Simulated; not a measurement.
**Smallest direct gap on the k points sampled of rutile ZnF2 at several levels of theory**

No measured value is used here.

```tsv
level (code)	value (eV)
LDA	3.34
PBE	3.56
RPBE	3.75
r²SCAN	4.25
HSE06	6.14
r²SCAN0	___
Hartree–Fock	___
```

Question: Fill in the missing entries.

Answer: 
- r²SCAN0, value (eV): 7.38
- Hartree–Fock, value (eV): 17.26

At these levels the smallest gap is indirect and lower: Hartree–Fock 17.06 eV. Computed values are for a static lattice.  Values are at the measured cell. Cutoffs and k meshes differ between the levels. The program's density-functional and Hartree–Fock values are scalar-relativistic unless marked +SOC, with PAW data made under PBE.
